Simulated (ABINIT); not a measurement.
# ABINIT run on HgS (F-43m, 2 atoms in the cell): self-consistent single point

Method of the run: PBE, norm-conserving pseudopotentials (PseudoDojo nc-sr-05 PBE standard) (plane waves; ABINIT).

Input:

```
# HgS, PseudoDojo nc-sr-05 PBE standard
pp_dirpath "./"
pseudos "Hg.upf, S.upf"
acell 3*1.0 Angstrom
rprim
        -0.0000000000    2.9236350000    2.9236350000
         2.9236350000    0.0000000000    2.9236350000
         2.9236350000    2.9236350000    0.0000000000
natom 2
ntypat 2
znucl 80 16
typat 1 2
xred
         0.0000000000    0.0000000000    0.0000000000
         0.2500000000    0.2500000000    0.2500000000
ecut 33
ixc 11
occopt 3
tsmear 0.00183747
nband 18
kptopt 1
ngkpt 13 13 13
nshiftk 1
shiftk 0 0 0
nstep 80
tolvrs 1.0e-10
prtwf 0
prtden 0
enunit 2
```

Output, abridged:

```
 Symmetries : space group F-4 3 m (#216); Bravais cF (face-center cubic)

 -outvars: echo values of preprocessed input variables --------
            acell      1.8897261329E+00  1.8897261329E+00  1.8897261329E+00 Bohr
             ecut      3.30000000E+01 Hartree
           enunit           2
              ixc          11
         kptrlatt       13    0    0      0   13    0      0    0   13
          kptrlen      1.01573489E+02
            natom           2
            nband          18
            ngfft          45      45      45
             nkpt          84
            nstep          80
             nsym          24
           ntypat           2
           occopt           3
            rprim     -0.0000000000E+00  2.9236350000E+00  2.9236350000E+00
                       2.9236350000E+00  0.0000000000E+00  2.9236350000E+00
                       2.9236350000E+00  2.9236350000E+00  0.0000000000E+00
          spgroup         216
           tolvrs      1.00000000E-10
           tsmear      1.83747000E-03 Hartree
            typat      1  2
             xred      0.0000000000E+00  0.0000000000E+00  0.0000000000E+00
                       2.5000000000E-01  2.5000000000E-01  2.5000000000E-01
            znucl       80.00000   16.00000

== DATASET  1 ==================================================================

 Exchange-correlation functional for the present dataset will be:
  GGA: Perdew-Burke-Ernzerhof functional - ixc=11
 Citation for XC functional:
  J.P.Perdew, K.Burke, M.Ernzerhof, PRL 77, 3865 (1996)

 Real(R)+Recip(G) space primitive vectors, cartesian coordinates (Bohr,Bohr^-1):
 R(1)=  0.0000000  5.5248695  5.5248695  G(1)= -0.0904999  0.0904999  0.0904999
 R(2)=  5.5248695  0.0000000  5.5248695  G(2)=  0.0904999 -0.0904999  0.0904999
 R(3)=  5.5248695  5.5248695  0.0000000  G(3)=  0.0904999  0.0904999 -0.0904999
 Unit cell volume ucvol=  3.3728425E+02 bohr^3
 Angles (23,13,12)=  6.00000000E+01  6.00000000E+01  6.00000000E+01 degrees

 getcut: wavevector=  0.0000  0.0000  0.0000  ngfft=  45  45  45
         ecut(hartree)=     33.000   => boxcut(ratio)=   2.17768

12 -101130 3 -1 1262                          pspcod,pspxc,lmax,lloc,mmax
     nproj     2     2     2     1

12 -101130 2 -1 1148                          pspcod,pspxc,lmax,lloc,mmax
     nproj     2     2     2     0

   1.02742936E+03                                ecore*ucvol(ha*bohr**3)

_setup2: Arith. and geom. avg. npw (full set) are    3054.076    3054.060

--- !BeginCycle
solver: {iscf: 7, nstep: 80, nline: 4, wfoptalg: 0, }
tolerances: {tolvrs: 1.00E-10, }
...

     iter   Etot(hartree)      deltaE(h)  residm     vres2
 ETOT  1  -177.49429850929    -1.775E+02 1.190E-01 1.949E+02
 ETOT  2  -177.62896230869    -1.347E-01 7.643E-03 3.127E+01
 ETOT  3  -177.63258875012    -3.626E-03 6.480E-03 7.902E-01
 ETOT  4  -177.63260427163    -1.552E-05 1.440E-03 2.064E-01
 ETOT  5  -177.63264088527    -3.661E-05 1.811E-03 3.728E-02
 ETOT  6  -177.63264409185    -3.207E-06 4.449E-03 8.202E-04
 ETOT  7  -177.63264412692    -3.508E-08 1.963E-03 7.721E-06
 ETOT  8  -177.63264412741    -4.839E-10 2.492E-03 7.437E-07
 ETOT  9  -177.63264412745    -4.331E-11 6.245E-04 2.387E-08
 ETOT 10  -177.63264412745    -9.379E-13 3.239E-04 8.326E-11

 At SCF step   10       vres2   =  8.33E-11 < tolvrs=  1.00E-10 =>converged.

 Cartesian components of stress tensor (hartree/bohr^3)
  sigma(1 1)= -1.46654515E-04  sigma(3 2)=  0.00000000E+00
  sigma(2 2)= -1.46654515E-04  sigma(3 1)=  0.00000000E+00
  sigma(3 3)= -1.46654515E-04  sigma(2 1)=  0.00000000E+00

 ----iterations are completed or convergence reached----

 reduced coordinates (array xred) for    2 atoms
       0.000000000000      0.000000000000      0.000000000000
       0.250000000000      0.250000000000      0.250000000000
 cartesian forces (eV/Angstrom) at end:
    1     -0.00000000000000    -0.00000000000000     0.00000000000000
    2      0.00000000000000     0.00000000000000    -0.00000000000000
 frms,max,avg= 6.1860910E-28 9.6917419E-28   0.000E+00  0.000E+00  0.000E+00 e/A
 length scales=  1.889726132886  1.889726132886  1.889726132886 bohr
              =  1.000000000000  1.000000000000  1.000000000000 angstroms
 Fermi (or HOMO) energy (hartree) =   0.19505   Average Vxc (hartree)=  -0.35535
 Eigenvalues (hartree) for nkpt=  84  k points:
 kpt#   1, nband= 18, wtk=  0.00046, kpt=  0.0000  0.0000  0.0000 (reduced coord)
  -4.01469   -2.11629   -2.11629   -2.11629   -0.29808   -0.07045   -0.07045   -0.07045
  -0.03669   -0.03669    0.17424    0.19072    0.19072    0.19072    0.41123    0.41123
   0.41123    0.55727
      occupation numbers for kpt#   1
   2.00000    2.00000    2.00000    2.00000    2.00000    2.00000    2.00000    2.00000
   2.00000    2.00000    1.99998    1.82649    1.82649    1.82649    0.00000    0.00000
   0.00000    0.00000
 prteigrs : prtvol=0 or 1, do not print more k-points.

 Fermi (or HOMO) energy (eV) =   5.30749   Average Vxc (eV)=  -9.66957
 Eigenvalues (   eV  ) for nkpt=  84  k points:
 kpt#   1, nband= 18, wtk=  0.00046, kpt=  0.0000  0.0000  0.0000 (reduced coord)
-109.24540  -57.58731  -57.58731  -57.58731   -8.11130   -1.91693   -1.91693   -1.91693
  -0.99826   -0.99826    4.74131    5.18980    5.18980    5.18980   11.19015   11.19015
  11.19015   15.16397
 prteigrs : prtvol=0 or 1, do not print more k-points.

--- !EnergyTerms
comment             : Components of total free energy in Hartree
kinetic             :  5.15806567093623E+01
hartree             :  5.29100644065990E+01
xc                  : -3.07581981398153E+01
Ewald energy        : -9.91636323711947E+01
psp_core            :  3.04618246681038E+00
local_psp           : -1.62873667842920E+02
non_local_psp       :  7.62595863540575E+00
internal            : -1.77632636135753E+02
'-kT*entropy'       : -7.99169998145718E-06
total_energy        : -1.77632644127453E+02
total_energy_eV     : -4.83363006541890E+03
band_energy         : -2.11630606023444E+01
...

-Cartesian components of stress tensor (GPa)         [Pressure=  4.3147E+00 GPa]
- sigma(1 1)= -4.31472407E+00  sigma(3 2)=  0.00000000E+00
- sigma(2 2)= -4.31472407E+00  sigma(3 1)=  0.00000000E+00
- sigma(3 3)= -4.31472407E+00  sigma(2 1)=  0.00000000E+00

 Calculation completed.
```

The run converged in 10 iterations.

The starting cell comes from a database of computed structures (which also holds hypothetical and non-ambient phases and stackings), without a prior relaxation at this level. Its lattice was rescaled by a random factor within 2.5 % of one. With a pressure of about 4 GPa the cell is away from its equilibrium volume at this level. The run gives no clean gap (levels at the Fermi energy touch, overlap or are partly filled at this smearing), which alone does not show that the compound is a metal.

Cost on one core of a shared machine: roughly 3 min.
